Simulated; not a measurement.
For Nb₂C (P-3m1, No. 164, 3 atoms in the cell; start mp-2318), LDA (plane waves, PAW) gives:

```
Quantity                         Result
------------------------------  -------
equilibrium lattice constant a  3.094 Å
c axis length                   4.916 Å
```

What does PBE-D4 (plane waves, PAW) give for the same quantities?


- lattice constant a: 3.122 Å (increases by 0.9 %)
- lattice parameter c: 4.958 Å (goes up by 0.9 %)

Changes are worked out from the printed values.

Unless a cell is named, each level is at its own relaxed cell (LDA 13.58, PBE-D4 13.95 Å³/atom).

Caveats: the relaxation could not lower the start's symmetry, so the cell can be a saddle point above a distorted one (LDA, PBE-D4). The program's density-functional and Hartree–Fock values are scalar-relativistic unless marked +SOC, with PAW data made under PBE.

A start named mp-… is a Materials Project structure, which need not be a measured phase.
